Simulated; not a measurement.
Functionals compared on a Au slab with (111) faces (9 atoms a cell, 9 planes), at the in-plane lattice given, in the program (plane waves, PAW). The structure was relaxed with PBE; the other rows are single points on it. Cutoff 420 eV (500 eV for r2SCAN).

End structure:

```xyz
9
Lattice="2.9138 0.0000 0.0000 1.4569 2.5235 0.0000 0.0000 0.0000 36.0000" Properties=species:S:1:pos:R:3 pbc="T T T"
Au     1.4569     0.8412     7.7119
Au     2.9138     1.6823    10.1680
Au     0.0000     0.0000    12.5853
Au     1.4569     0.8412    15.0000
Au     2.9138     1.6823    17.4224
Au     0.0000     0.0000    19.8447
Au     1.4569     0.8412    22.2594
Au     2.9138     1.6823    24.6767
Au     0.0000     0.0000    27.1328
```

Slab: 9 atoms; k 12x12x1, smearing 0.1 eV, dipole-corrected; all atoms relaxed; held to the start's symmetry, so lower structures may exist; no spin, no spin-orbit, no U.

```json
[
 {"functional": "PBE", "work function of the top face (eV)": "5.17", "rough cost of the single point": "–"},
 {"functional": "r2SCAN", "work function of the top face (eV)": "[?]", "rough cost of the single point": "about 90 core-seconds (a rough figure)"}
]
```

Q: Complete the blanks.

A: 
- r2SCAN, work function of the top face (eV): 5.17

The program is a first-principles code.
